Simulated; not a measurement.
A computed series for Ba: response to strain

Take Ba in the bcc (W type) structure (space group Im-3m, No. 229; relaxed with 0.1 eV smearing) as the base.

```xyz
1
Lattice="-2.4409 2.4409 2.4409 2.4409 -2.4409 2.4409 2.4409 2.4409 -2.4409" Properties=species:S:1:pos:R:3 pbc="T T T"
Ba     0.0000     0.0000     0.0000
```

Strains are applied to the cell and any free atomic positions relax.

Computed with plane-wave PAW DFT at the PBEsol level (unnamed code 420 eV), no SOC.

Notes on the quantities. energy relative to the base: free energy F.

```csv
variant,volume per atom,energy relative to the base,pressure
base,58.17 Å³,0 meV/atom,0.0 GPa
isotropic strain −2.50 %,53.92 Å³,+9.9 meV/atom,0.8 GPa
isotropic strain −2.00 %,54.75 Å³,+6.3 meV/atom,0.6 GPa
isotropic strain −1.50 %,55.60 Å³,+3.6 meV/atom,0.4 GPa
isotropic strain −1.00 %,56.45 Å³,?,?
isotropic strain −0.50 %,57.31 Å³,+0.4 meV/atom,0.1 GPa
isotropic strain +0.50 %,59.05 Å³,+0.3 meV/atom,-0.1 GPa
isotropic strain +2.00 %,61.74 Å³,+5.6 meV/atom,-0.5 GPa
isotropic strain +2.50 %,62.65 Å³,+8.7 meV/atom,-0.6 GPa
isotropic strain +3.00 %,63.57 Å³,+12 meV/atom,-0.7 GPa
```

### Question
What belongs in the blanks?

### Answer

- isotropic strain −1.00 %, energy relative to the base: +1.6 meV/atom
- isotropic strain −1.00 %, pressure: 0.3 GPa

No phonon test of stability was made.
